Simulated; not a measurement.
# ZnSiP2: uniaxial strain ε_xx = +3.00 %

Consider ZnSiP2 in the chalcopyrite structure (space group I-42d, No. 122; a = 5.3064 Å, c = 10.3798 Å). Axes: x, y, z lie along a, b, c of the conventional cell.

Perturbation: the cell is stretched by 3.00 % along x with no lateral relaxation, atoms relaxed at fixed cell.

All numbers come from LDA, without spin-orbit coupling. k-mesh 9×9×9 (Γ-centred); smearing 0.05 eV (Fermi–Dirac).

| quantity | base | changed | shift |
|---|---|---|---|
| volume per atom | 18.27 Å³ | 18.82 Å³ | +0.55 Å³ |
| shortest interatomic distance | 2.242 Å | 2.259 Å | +0.017 Å |
| energy relative to the base (free energy F) | 0 meV/atom | +7.6 meV/atom | +7.6 meV/atom |
| pressure (mean of the normal stresses, compression positive) | 0.00 GPa | -2.72 GPa | -2.72 GPa |
| band gap | 1.11 eV | 1.07 eV | -0.04 eV |
| gap character | direct at Γ | direct at Γ | – |
| electron mass | 1.5 mₑ along c, 0.24 mₑ across (at Γ) | 1.7 mₑ along z, 0.25 mₑ across (at Γ) | – |
| hole mass | 0.17 mₑ along c, 0.36 mₑ across (at Γ) | 0.16 mₑ along z, 0.37 mₑ across (at Γ) | – |
| valence-band top at Γ (three highest levels, from the VBM) | 0.00, -0.11, -0.11 eV | 0.00, -0.09, -0.28 eV | – |
| stress (xx, yy, zz, yz, xz, xy; compression positive) | – | (-4.40, -1.84, -1.93, 0.00, 0.00, 0.00) GPa | – |

Masses are band curvatures over ±0.01 Å⁻¹ around the edge. Stability against distortions was not tested. k-point labels follow each cell's own Brillouin zone.
